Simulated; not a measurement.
A structure of Ni-slab on Ru-slab (a run towards one local minimum of the spacing) (layers strained to one cell; started ferromagnetic) off equilibrium:

```xyz
28
Lattice="4.6203 0.0000 0.0000 -2.3101 4.0013 0.0000 0.0000 0.0000 32.7330" Properties=species:S:1:pos:R:3 pbc="T T T"
Ru     0.7701     1.3338     9.0000
Ru     0.7701     4.0013     9.0000
Ru    -1.5401     2.6675     9.0000
Ru    -0.7700     4.0013    11.1350
Ru     1.5401     2.6675    11.1350
Ru    -0.7701     1.3338    11.1350
Ru     0.7701     1.3338    13.2700
Ru     0.7701     4.0013    13.2700
Ru    -1.5401     2.6675    13.2700
Ru    -0.7700     4.0013    15.4050
Ru     1.5401     2.6675    15.4050
Ru    -0.7701     1.3338    15.4050
Ni     1.1551     0.6669    17.7056
Ni     0.0000     2.6675    17.7056
Ni     3.4652     0.6669    17.7056
Ni     2.3101     2.6675    17.7056
Ni    -1.1551     3.3344    19.7148
Ni     0.0000     1.3338    19.7148
Ni     1.1551     3.3344    19.7148
Ni     2.3101     1.3338    19.7148
Ni     0.0000     0.0000    21.7240
Ni    -1.1551     2.0006    21.7240
Ni     2.3101     0.0000    21.7240
Ni     1.1551     2.0006    21.7240
Ni     1.1551     0.6669    23.7332
Ni     0.0000     2.6675    23.7332
Ni     3.4652     0.6669    23.7332
Ni     2.3101     2.6675    23.7332
```
Starting moments (μB, in the order of the record's atoms Ru Ru Ru Ru Ru Ru Ru Ru Ru Ru Ru Ru Ni Ni Ni Ni Ni Ni Ni Ni Ni Ni Ni Ni Ni Ni Ni Ni): 0.0 0.0 0.0 0.0 0.0 0.0 0.0 0.0 0.0 0.0 0.0 0.0 0.7 0.7 0.7 0.7 0.7 0.7 0.7 0.7 0.7 0.7 0.7 0.7 0.7 0.7 0.7 0.7.

These are PBE+D3(BJ) (plane waves to 420 eV, PAW) values and carry that method's errors. Scalar-relativistic, without spin–orbit coupling. Its k-point mesh 9×9×1, Fermi–Dirac width 0.05 eV. A dipole correction is on.

Question: What forces act on the atoms (eV/Å, in the order given)?

Answer: 
```csv
atom,Fx,Fy,Fz
Ru1,0.024,-0.042,0.386
Ru2,0.024,0.042,0.386
Ru3,-0.048,0.000,0.386
Ru4,-0.008,0.016,-0.327
Ru5,0.018,-0.001,-0.327
Ru6,-0.010,-0.015,-0.327
Ru7,0.008,-0.010,0.257
Ru8,0.004,0.012,0.257
Ru9,-0.013,-0.002,0.257
Ru10,0.253,-0.440,-0.166
Ru11,-0.507,0.001,-0.166
Ru12,0.254,0.439,-0.166
Ni13,-0.232,0.354,-0.477
Ni14,0.000,0.000,-1.336
Ni15,-0.191,-0.378,-0.477
Ni16,0.423,0.024,-0.477
Ni17,0.042,0.049,0.013
Ni18,-0.064,0.012,0.013
Ni19,0.022,-0.061,0.013
Ni20,0.000,0.000,0.033
Ni21,0.000,0.000,0.045
Ni22,-0.015,0.015,0.041
Ni23,0.020,0.005,0.041
Ni24,-0.006,-0.020,0.041
Ni25,0.000,0.002,0.522
Ni26,0.000,0.000,0.514
Ni27,-0.002,-0.001,0.522
Ni28,0.001,-0.001,0.522
```
